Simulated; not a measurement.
Consider this model of amorphous Si24O51W.

```yaml
crystal:
  lattice:
    - [10.45806, 0.00000, 0.00000]
    - [0.00000, 10.45806, 0.00000]
    - [0.00000, 0.00000, 10.45806]
  atoms:
    - { symbol: Si, position: [0.92653, 0.41687, 0.97582] }
    - { symbol: Si, position: [0.29177, 0.59470, 0.24802] }
    - { symbol: Si, position: [0.65799, 0.47375, 0.55996] }
    - { symbol: Si, position: [0.81726, 0.03413, 0.73018] }
    - { symbol: Si, position: [0.80049, 0.59102, 0.15333] }
    - { symbol: Si, position: [0.43622, 0.26367, 0.86453] }
    - { symbol: Si, position: [0.17107, 0.88804, 0.98737] }
    - { symbol: Si, position: [0.53649, 0.64544, 0.79217] }
    - { symbol: Si, position: [0.54956, 0.51588, 0.28784] }
    - { symbol: Si, position: [0.06320, 0.65664, 0.85715] }
    - { symbol: Si, position: [0.28801, 0.21969, 0.59985] }
    - { symbol: Si, position: [0.79459, 0.79303, 0.90539] }
    - { symbol: Si, position: [0.42282, 0.48643, 0.03202] }
    - { symbol: Si, position: [0.70047, 0.01277, 0.47605] }
    - { symbol: Si, position: [0.91177, 0.57817, 0.42329] }
    - { symbol: Si, position: [0.25803, 0.73146, 0.67647] }
    - { symbol: Si, position: [0.33526, 0.08219, 0.07279] }
    - { symbol: Si, position: [0.05867, 0.20704, 0.14909] }
    - { symbol: Si, position: [0.94429, 0.85844, 0.39457] }
    - { symbol: Si, position: [0.12863, 0.38146, 0.39039] }
    - { symbol: Si, position: [0.92692, 0.94229, 0.12445] }
    - { symbol: Si, position: [0.73008, 0.30036, 0.78700] }
    - { symbol: Si, position: [0.11657, 0.00079, 0.72945] }
    - { symbol: Si, position: [0.22240, 0.81471, 0.40143] }
    - { symbol: O, position: [0.57093, 0.91838, 0.45324] }
    - { symbol: O, position: [0.95172, 0.09369, 0.16262] }
    - { symbol: O, position: [0.14822, 0.62861, 0.72529] }
    - { symbol: O, position: [0.20964, 0.72399, 0.27601] }
    - { symbol: O, position: [0.65621, 0.72328, 0.84839] }
    - { symbol: O, position: [0.80534, 0.16634, 0.81111] }
    - { symbol: O, position: [0.63282, 0.11937, 0.37526] }
    - { symbol: O, position: [0.40890, 0.13020, 0.94380] }
    - { symbol: O, position: [0.94732, 0.72308, 0.47084] }
    - { symbol: O, position: [0.40107, 0.71648, 0.74080] }
    - { symbol: O, position: [0.30984, 0.57475, 0.09452] }
    - { symbol: O, position: [0.83214, 0.39920, 0.85169] }
    - { symbol: O, position: [0.82722, 0.44960, 0.09146] }
    - { symbol: O, position: [0.01844, 0.46866, 0.45721] }
    - { symbol: O, position: [0.96862, 0.01715, 0.68644] }
    - { symbol: O, position: [0.36114, 0.36514, 0.95585] }
    - { symbol: O, position: [0.76707, 0.90535, 0.78931] }
    - { symbol: O, position: [0.19818, 0.87586, 0.68764] }
    - { symbol: O, position: [0.37763, 0.26964, 0.71703] }
    - { symbol: O, position: [0.80097, 0.69173, 0.03925] }
    - { symbol: O, position: [0.78436, 0.54501, 0.50454] }
    - { symbol: O, position: [0.71037, 0.07100, 0.61698] }
    - { symbol: O, position: [0.43283, 0.08993, 0.20397] }
    - { symbol: O, position: [0.90877, 0.59186, 0.26827] }
    - { symbol: O, position: [0.06987, 0.88738, 0.10145] }
    - { symbol: O, position: [0.88668, 0.85871, 0.25067] }
    - { symbol: O, position: [0.21253, 0.31999, 0.50975] }
    - { symbol: O, position: [0.49648, 0.56144, 0.91915] }
    - { symbol: O, position: [0.39026, 0.14957, 0.49194] }
    - { symbol: O, position: [0.06932, 0.27502, 0.29161] }
    - { symbol: O, position: [0.30957, 0.93021, 0.04889] }
    - { symbol: O, position: [0.17296, 0.74478, 0.93061] }
    - { symbol: O, position: [0.57658, 0.44113, 0.42556] }
    - { symbol: O, position: [0.03294, 0.52453, 0.93448] }
    - { symbol: O, position: [0.26517, 0.72207, 0.51873] }
    - { symbol: O, position: [0.22478, 0.46846, 0.30662] }
    - { symbol: O, position: [0.70289, 0.34472, 0.63794] }
    - { symbol: O, position: [0.01366, 0.29807, 0.03062] }
    - { symbol: O, position: [0.43113, 0.61411, 0.31588] }
    - { symbol: O, position: [0.66944, 0.59923, 0.23860] }
    - { symbol: O, position: [0.09454, 0.90551, 0.40950] }
    - { symbol: O, position: [0.19036, 0.11826, 0.65830] }
    - { symbol: O, position: [0.20541, 0.15639, 0.11525] }
    - { symbol: O, position: [0.58901, 0.29057, 0.85693] }
    - { symbol: O, position: [0.33836, 0.92279, 0.37657] }
    - { symbol: O, position: [0.12994, 0.00183, 0.88527] }
    - { symbol: O, position: [0.82859, 0.92091, 0.00876] }
    - { symbol: O, position: [0.93248, 0.73722, 0.83710] }
    - { symbol: O, position: [0.57902, 0.56032, 0.66432] }
    - { symbol: O, position: [0.50517, 0.43226, 0.15869] }
    - { symbol: O, position: [0.84165, 0.95676, 0.45785] }
    - { symbol: W, position: [0.46410, 0.04626, 0.37307] }
```

Methods: PBE, scalar-relativistic without spin-orbit coupling; r2SCAN, scalar-relativistic without spin-orbit coupling; HSE06, scalar-relativistic without spin-orbit coupling. Neutral PBE cell, which sets geometry, pressure and energy: sampling: a 2×2×2 Γ-centred mesh; Fermi-Dirac width 0.02 eV; no spin polarisation. Exact exchange is cut at the faces of this 10 Å cell, which leaves hybrid gaps a finite-size error.

The cell was made by melting and quenching with the CHGNet potential and then relaxed with DFT. O atoms were pushed apart during the dynamics, to hinder bonds among them. The hot cell started wider than the set density and was brought back towards it in steps. It is the lowest in DFT energy of 2 quenches. It is a model cell: composition and starting density were chosen by hand, and all elements were melted together. No dispersion term was used. The quench was far faster than any real one, so the model tends to hold more defects than a real film. A cell of this size samples the disorder only roughly. The volume was held where the preparation left it.

Task: Give the pressure, the energy against reference phases and the spacing of the highest filled and lowest empty levels.

Result: 
```yaml
Pressure on a 2×2×2 Γ-centred mesh: -0.99 GPa
Largest force and stress component on that mesh (the relaxation ran on the zone centre alone): 0.06 eV/Å and 2.5 GPa
Energy relative to alpha cristobalite + WO3 (P4/nmm) (lowest mix at this level among the phases computed, not always the ambient ones): 0.124 eV/atom
Gap between localised states on a 2×2×2 Γ-centred mesh (PBE): 1.64 eV
Gap between localised states at the zone centre (PBE): 1.64 eV
Gap between localised states at the zone centre (r2SCAN): 1.94 eV
Gap between localised states at the zone centre (HSE06): 3.10 eV
Distance between the nearest levels spread over more than a fifth of the atoms or a third of the atoms of their main element (six at least) (PBE, zone centre): 5.32 eV
```

Task: At PBE and the zone centre, how localised are the states just below and above the Fermi level (participation number: the atoms over which a state spreads)?

Result: The highest filled state is spread over 5.7 atoms' worth, largest on O29, with weights by element (charge in smoothed Voronoi cells) O 0.94, Si 0.06, W 0.00. The lowest empty state is spread over 2.9 atoms' worth, largest on W76, with weights by element (charge in smoothed Voronoi cells) W 0.56, O 0.40, Si 0.04.

At PBE the levels at both edges of the gap are localised (band-tail or defect states), and the nearest spread-out levels lie 5.3 eV apart at the zone centre.

Cut-offs for bonds: Si-Si 2.60 Å, Si-O 1.92 Å, Si-W 2.74 Å, O-O 1.58 Å, O-W 2.51 Å, W-W 3.04 Å. Two cations that share two anions don't count as bonded, nor two that share one unless they lie closer than Si-Si 2.38 Å, Si-W 2.66 Å, W-W 2.95 Å.

Added carriers, by PBE, scalar-relativistic without spin-orbit coupling run with an electronic-structure code on the zone centre alone. Charged cells keep the cell fixed and stand in a uniform background, with no image correction, at a width of 0.01 eV; where the count is odd the moment is locked at 1 μB, unless the neutral cell bore moments. Each starts from the undistorted neutral geometry alone. PBE's self-interaction favours spread-out carriers, so it can miss traps that a hybrid finds.

Task: What happens at PBE when the cell takes an extra electron and the atoms relax?

Result: Relaxation lowers the charged cell by 0.75 eV. The largest moves are O69 0.23 Å, O31 0.13 Å, O53 0.12 Å, O66 0.12 Å. The level that holds the added charge spreads over 2.6 atoms' worth, most on W76 (weight 0.60): a localised (trapped) carrier, which neighbours of that atom can share. No bond crosses its cut-off with a change of over 0.15 Å (metal-metal contacts aside). Made neutral again at that geometry, the cell lies +0.70 eV from the neutral start (a closed shell was imposed there, with levels 0.20 eV apart, so this is an upper bound).

Task: What happens at PBE when the cell takes a hole and the atoms relax?

Result: Relaxation lowers the charged cell by 0.41 eV. The largest moves are O41 0.39 Å, O46 0.30 Å, O39 0.22 Å, O29 0.20 Å. The level that was emptied spreads over 5.5 atoms' worth, most on O41 (weight 0.28): a localised (trapped) carrier, which neighbours of that atom can share. No bond crosses its cut-off with a change of over 0.15 Å (metal-metal contacts aside). Made neutral again at that geometry, the cell lies +0.61 eV from the neutral start (a closed shell was imposed there, with levels 0.27 eV apart, so this is an upper bound).
